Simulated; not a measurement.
## A computed series for BP: pressure series

The parent structure is BP in the zinc blende structure (space group F-43m, No. 216; a = 4.548 Å).

Cell and atoms are relaxed at each pressure.

All numbers come from PBE, scalar-relativistic without spin-orbit coupling.

Notes on the quantities. enthalpy: H = E + PV relative to the base's energy.

```tsv
variant	volume per atom	band gap	enthalpy
base	11.76 Å³	1.25 eV	–
pressure −2 GPa	11.91 Å³	1.27 eV	-0.15 eV/atom
pressure −1 GPa	11.84 Å³	1.26 eV	-0.07 eV/atom
pressure 1.8 GPa	11.63 Å³	1.23 eV	+0.13 eV/atom
pressure 4.2 GPa	11.47 Å³	1.21 eV	+0.30 eV/atom
pressure 9 GPa	11.18 Å³	1.17 eV	+0.64 eV/atom
pressure 18 GPa	10.72 Å³	1.11 eV	+1.26 eV/atom
pressure 30 GPa	10.21 Å³	1.03 eV	+2.04 eV/atom
pressure 45 GPa	9.69 Å³	0.93 eV	+2.97 eV/atom
pressure 60 GPa	9.27 Å³	0.83 eV	+3.86 eV/atom
```

Load acts through the strain it causes; cell and atoms are relaxed under it. Whether these cells are dynamically stable was not tested. Competing high-pressure phases were not computed.
